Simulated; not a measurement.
A periodic model of molten Ta₁₈Si₇N₂₅: The frame is taken from the liquid, at a set temperature of 3300 K (mean kinetic temperature of the stretch 3369 K), run with the CHGNet potential and a short-range wall. N atoms were pushed apart under 1.9 Å during the dynamics, to hinder bonds among them. The volume is set by the preparation, not predicted. It is a model cell: composition and starting density were chosen by hand, and all elements were melted together. Formal charges leave 43 electrons over. Levels lie close to the Fermi energy in this frame, and no moments were tried. The stretch lasted under a few ps.

```yaml
crystal:
  lattice:
    - [8.58276, 0.00000, 0.00000]
    - [0.00000, 8.58276, 0.00000]
    - [0.00000, 0.00000, 8.58276]
  atoms:
    - { symbol: Ta, position: [0.73647, 0.20302, 0.12910] }
    - { symbol: Ta, position: [0.83660, 0.01710, 0.60679] }
    - { symbol: Ta, position: [0.38806, 0.39129, 0.09531] }
    - { symbol: Ta, position: [0.12728, 0.95539, 0.42738] }
    - { symbol: Ta, position: [0.07083, 0.73955, 0.04288] }
    - { symbol: Ta, position: [0.69032, 0.61257, 0.02647] }
    - { symbol: Ta, position: [0.12430, 0.69574, 0.67614] }
    - { symbol: Ta, position: [0.34599, 0.94917, 0.71208] }
    - { symbol: Ta, position: [0.52840, 0.76915, 0.36270] }
    - { symbol: Ta, position: [0.52520, 0.63255, 0.71202] }
    - { symbol: Ta, position: [0.24218, 0.58674, 0.36082] }
    - { symbol: Ta, position: [0.47506, 0.29662, 0.78116] }
    - { symbol: Ta, position: [0.86786, 0.33065, 0.79323] }
    - { symbol: Ta, position: [0.85218, 0.57117, 0.41220] }
    - { symbol: Ta, position: [0.09307, 0.05119, 0.90192] }
    - { symbol: Ta, position: [0.15500, 0.30519, 0.66121] }
    - { symbol: Ta, position: [0.79719, 0.88879, 0.25863] }
    - { symbol: Ta, position: [0.68595, 0.32233, 0.48641] }
    - { symbol: Si, position: [0.12499, 0.23095, 0.35174] }
    - { symbol: Si, position: [0.49292, 0.06636, 0.97700] }
    - { symbol: Si, position: [0.37370, 0.76703, 0.05098] }
    - { symbol: Si, position: [0.81923, 0.70193, 0.75357] }
    - { symbol: Si, position: [0.78833, 0.90161, 0.91447] }
    - { symbol: Si, position: [0.05954, 0.39542, 0.08469] }
    - { symbol: Si, position: [0.41184, 0.08006, 0.27391] }
    - { symbol: N, position: [0.36183, 0.89994, 0.19320] }
    - { symbol: N, position: [0.91766, 0.13964, 0.38119] }
    - { symbol: N, position: [0.95403, 0.23973, 0.01470] }
    - { symbol: N, position: [0.09280, 0.98882, 0.68186] }
    - { symbol: N, position: [0.69948, 0.47366, 0.69435] }
    - { symbol: N, position: [0.33216, 0.97459, 0.47287] }
    - { symbol: N, position: [0.99464, 0.77702, 0.43733] }
    - { symbol: N, position: [0.30890, 0.26549, 0.44059] }
    - { symbol: N, position: [0.27977, 0.58851, 0.10012] }
    - { symbol: N, position: [0.56476, 0.84881, 0.85559] }
    - { symbol: N, position: [0.59375, 0.18433, 0.32663] }
    - { symbol: N, position: [0.61111, 0.11623, 0.67292] }
    - { symbol: N, position: [0.91171, 0.97881, 0.06479] }
    - { symbol: N, position: [0.63275, 0.55619, 0.38728] }
    - { symbol: N, position: [0.25098, 0.80522, 0.89810] }
    - { symbol: N, position: [0.06738, 0.45219, 0.46488] }
    - { symbol: N, position: [0.44782, 0.51631, 0.89983] }
    - { symbol: N, position: [0.67940, 0.89393, 0.45024] }
    - { symbol: N, position: [0.61616, 0.78858, 0.15669] }
    - { symbol: N, position: [0.23341, 0.23637, 0.09541] }
    - { symbol: N, position: [0.71326, 0.40594, 0.02690] }
    - { symbol: N, position: [0.32582, 0.69344, 0.53712] }
    - { symbol: N, position: [0.32091, 0.14328, 0.85919] }
    - { symbol: N, position: [0.87011, 0.65309, 0.19513] }
    - { symbol: N, position: [0.09401, 0.45188, 0.82329] }
```

The numbers are results of PBE, scalar-relativistic without spin-orbit coupling (plane waves to 420 eV, PAW), not measurements. Sampling: one k-point at (1/4, 1/4, 1/4); Fermi-Dirac width 0.1 eV; no spin polarisation, though the count of electrons is odd. One k-point is coarse where levels lie close to the Fermi energy, as here: forces can move by some tenths of an eV/Å on a denser mesh.

What static pressure (without the ions' kinetic part) does the frame have on this sampling and cutoff?

0.45 GPa

Which atoms bear the largest forces, and how large is the r.m.s. force component?

N31 (6.21 eV/Å along [1.00, 0.02, 0.08]), N34 (4.87 eV/Å along [-0.50, 0.69, 0.52]), Ta17 (4.65 eV/Å along [0.97, -0.11, -0.23]), N46 (4.64 eV/Å along [-0.01, -0.99, 0.12]), Ta14 (4.43 eV/Å along [0.80, 0.59, -0.07]), Ta9 (4.40 eV/Å along [-0.88, -0.40, 0.25]), Ta6 (4.31 eV/Å along [0.20, 0.92, -0.34]), Ta11 (4.18 eV/Å along [-0.65, -0.72, -0.22]). The r.m.s. component is 1.67 eV/Å.
